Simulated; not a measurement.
Band offset of BeS/BeSe (110) on BeSe by the potential line-up, from a (110) superlattice of 7 layers of BeS and 7 of BeSe (both in the zinc blende type), in-plane lattice that of BeSe; the cell holds Be14S7Se7. Offsets are the edge of BeSe less that of BeS.

Values marked by level come from PBE (plane waves to 420 eV, PAW); HSE06 (plane waves to 420 eV, PAW); HSE06 with spin-orbit coupling (plane waves to 420 eV, PAW). Geometries and values that name no level are of the first. Values not marked SOC have no spin–orbit coupling; PBE gaps are too small against experiment. Its k-point mesh 7×5×1, Fermi–Dirac width 0.01 eV. HSE06 ran on meshes of its own (5×3×1, 6×4×6); its edges and gaps are taken over the mesh and over extra points off it, mostly where PBE has its edges.

| quantity (eV) | BeS | BeSe |
|---|---|---|
| valence edge over the bulk's mean potential (HSE06) | 1.548 | 1.231 |
| conduction edge over the same (HSE06) | 5.429 | 4.740 |

In the superlattice the mean electrostatic potential energy in BeSe lies +0.892 eV against that in BeS (PBE).

Q: Work out the offsets and the type of alignment.

A: Valence: 1.231 − (1.548) + (+0.892) = +0.58 eV. Conduction: 4.740 − (5.429) + (+0.892) = +0.20 eV. The junction is type II (staggered).
